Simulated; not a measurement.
An input (PBEsol, PAW, 420 eV (no SOC)):

Input:
```yaml
crystal:
  lattice:
    - [5.6835176516, 0, 0]
    - [-2.8417588258, 4.9220706691, 0]
    - [0, 0, 5.6155913313]
  atoms:
    - { symbol: Mo, position: [0.5103173899, 0.4896826101, 0.4924360584] }
    - { symbol: Mo, position: [0.0206347799, 0.5103173899, 0.9924360584] }
    - { symbol: Mo, position: [0.5103173899, 0.0206347799, 0.4924360584] }
    - { symbol: Mo, position: [0.4896826101, 0.5103173899, 0.9924360584] }
    - { symbol: Mo, position: [0.9793652201, 0.4896826101, 0.4924360584] }
    - { symbol: Mo, position: [0.4896826101, 0.9793652201, 0.9924360584] }
    - { symbol: Mo, position: [0, 0, 0.4857948269] }
    - { symbol: Mo, position: [0, 0, 0.9857948269] }
    - { symbol: N, position: [0.8333941493, 0.1666058507, 0.7471439151] }
    - { symbol: N, position: [0.6667882985, 0.8333941493, 0.2471439151] }
    - { symbol: N, position: [0.8333941493, 0.6667882985, 0.7471439151] }
    - { symbol: N, position: [0.1666058507, 0.8333941493, 0.2471439151] }
    - { symbol: N, position: [0.3332117015, 0.1666058507, 0.7471439151] }
    - { symbol: N, position: [0.1666058507, 0.3332117015, 0.2471439151] }
    - { symbol: N, position: [0.6666666667, 0.3333333333, 0.2224652532] }
    - { symbol: N, position: [0.3333333333, 0.6666666667, 0.7224652532] }
basis: { ecutwfc: 420, ecutrho_ratio: 4, xc_grid: 2, fft_grid_basis: typed }
kpoints: { mp_grid: { grid: [8, 8, 7] } }
hamiltonian:
  xc: pbesol
  dispersion: none
  pseudopotentials: { kind: paw }
scf: { occupations: { method: fermi_dirac, width: 0.05 } }
relax: { f_tol: 0.01, max_steps: 60, cell: { stress_tol: 0.02, p_target: 0.7 } }
output: { forces: true, stress: true }
checkpoint: { write: state.ck, write_every: 1000 }
```

### Question
Which symmetry and how many k-points will the program report, and about how many plane waves at Γ?

### Answer
Space group P63mc (ITA 186) with 12 operations, k-points 40 of 448, and 3055 plane waves at Γ.

Load acts through the strain it causes; cell and atoms are relaxed under it. Stability against distortions was not tested. The final runs are not spin-polarised. The cell was made from MoN (space group P6_3mc, No. 186) by this change: pressure 0.7 GPa.
